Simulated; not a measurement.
CsSnI3, response to strain

Start from CsSnI₃ in the cubic perovskite structure (space group Pm-3m, No. 221; a = 6.271 Å). Axes: x, y, z lie along the cube axes.

Strains are applied to the cell and any free atomic positions relax; under biaxial strain the out-of-plane vector relaxes too.

Method: PBE, PAW, cutoff 420 eV, no SOC.

| biaxial strain, plane normal [001], relaxed out of plane (%) | out-of-plane strain (%) |
|---|---|
| -2.4 | 1.02 |
| -1.8 | 0.84 |
| -1.2 | 0.65 |
| -0.6 | ? |
| 0 | 0.00 |

### Question
Fit ε⊥ = −νε + γε² (strains in %) to the rows shown and predict the withheld row.

### Answer
Least squares on the printed values gives ν = 0.64 (the biaxial Poisson response) and γ = -0.090 (largest residual 0.02 %); this predicts 0.35 %, and the run gives 0.47 %, 0.12 higher.

Stability against distortions was not tested. Many cubic perovskites are stable only at high temperature; tilts and polar distortions were not tested.
